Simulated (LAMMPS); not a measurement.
LAMMPS 22 Jul 2025, classical MD, EAM (Finnis-Sinclair form) (Mg_mm.eam.fs): Mg, 55296 atoms.

| Item | Value |
|---|---|
| task | MD, nve |
| potential | EAM (Finnis-Sinclair form), Mg_mm.eam.fs |
| copies of the repeat unit | 24×24×24 |
| shape (slab and sphere leave vacuum in the box) | bulk |
| temperature | 800 K |
| steps | 800 |
| timestep | 2 fs |
| neighbor skin | 2 Å |
| neigh_modify | every 1 delay 0 check yes |
| thermo | 100 |
| newton | on (default) |
| atom_modify sort (bins of 2 Å where set) | 1000 (default) |
| comm_style | brick (default) |
| box | 77.0 × 133.4 × 125.1 Å |
| start | generated hcp lattice, warmed in an untimed run |
| compared values | energy and forces of the first step, drift over the run |

Hardware: Arm Neoverse V2, 96 cores on 1 socket, no SMT, 1 L3 cache group.

Wall times, medians of two to five repeats, each run alone on the node (launch to exit). Processes are pinned to neighbouring cores unless said otherwise. The build: PyPI wheel: MPICH, OPENMP and OPT packages; another build can shift the numbers. Scratch files lie in a memory file system. A preparatory run goes ahead and isn't timed.

Measured so far:

| cores | layout | wall time |
|---|---|---|
| 2 | 2 ranks | 34 s |
| 4 | 4 ranks | 18 s |
| 8 | 8 ranks | 9.1 s |
| 16 | 16 ranks | 4.7 s |
| 32 | 32 ranks | 2.6 s |

**Question.** Still to be tried: 48 ranks; 64 ranks; 88 ranks. Up to how many cores does parallel efficiency stay at 50 % or above, and where is the shortest time?

**Answer.** Efficiency, counted from 2 cores, stays above one half up to 88 cores, the most tried. The shortest time, 1.3 s, comes at 88 cores. The share that grows most is that of set-up, start and exit outside the loop: from 0.64 % of the time on 2 cores to 24 % on 88. The largest part on 88 cores, pair forces (Pair), takes 32 s on 2 and 0.83 s there.

```csv
cores,layout,wall time,speed-up over 2,efficiency,core-seconds
2,2 ranks,34 s,1.0×,100 %,69
4,4 ranks,18 s,2.0×,98 %,70
8,8 ranks,9.1 s,3.8×,94 %,73
16,16 ranks,4.7 s,7.3×,91 %,76
32,32 ranks,2.6 s,13×,83 %,83
48,48 ranks,1.9 s,19×,77 %,89
64,64 ranks,1.5 s,23×,71 %,97
88,88 ranks,1.3 s,26×,60 %,110
```
